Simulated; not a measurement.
Start of a relaxation of Pb-slab on MoTe2 (a run towards one local minimum of the spacing) (MoTe2 trigonal-prismatic (1H); facing atoms over hollows or bridges; layers strained to one cell):

```yaml
crystal:
  lattice:
    - [3.50361, 0.00000, 0.00000]
    - [-1.75181, 3.03422, 0.00000]
    - [0.00000, 0.00000, 33.11100]
  atoms:
    - { symbol: Te, position: [0.66667, 0.33333, 0.27181] }
    - { symbol: Mo, position: [0.33333, 0.66667, 0.32648] }
    - { symbol: Te, position: [0.66667, 0.33333, 0.38114] }
    - { symbol: Pb, position: [0.33333, 0.66667, 0.46873] }
    - { symbol: Pb, position: [0.66667, 0.33333, 0.55521] }
    - { symbol: Pb, position: [0.00000, 0.00000, 0.64170] }
    - { symbol: Pb, position: [0.33333, 0.66667, 0.72819] }
```

Method: PBE (plane waves to 420 eV, PAW). No spin–orbit coupling; the runs are not spin-polarised. Its k-point mesh 15×15×1, Fermi–Dirac width 0.05 eV. A dipole correction is on.

Without a dispersion term the force test is met over a range of spacings. Held fixed: the whole cell; x and y of atoms 6, 7 are held; free forces relaxed under 0.012 eV/Å.

Task: What does it relax into, and how much energy is released?

Result: The energy falls by 0.173 eV, and the end has space group P3m1, which the start had and the run cannot lower; the largest move of an atom within the cell is 0.550 Å (Te1).

```yaml
crystal:
  lattice:
    - [3.50361, 0.00000, 0.00000]
    - [-1.75181, 3.03422, 0.00000]
    - [0.00000, 0.00000, 33.11100]
  atoms:
    - { symbol: Te, position: [0.66667, 0.33333, 0.25521] }
    - { symbol: Mo, position: [0.33333, 0.66667, 0.31038] }
    - { symbol: Te, position: [0.66667, 0.33333, 0.36566] }
    - { symbol: Pb, position: [0.33333, 0.66667, 0.47941] }
    - { symbol: Pb, position: [0.66667, 0.33333, 0.56493] }
    - { symbol: Pb, position: [0.00000, 0.00000, 0.65614] }
    - { symbol: Pb, position: [0.33333, 0.66667, 0.74153] }
```
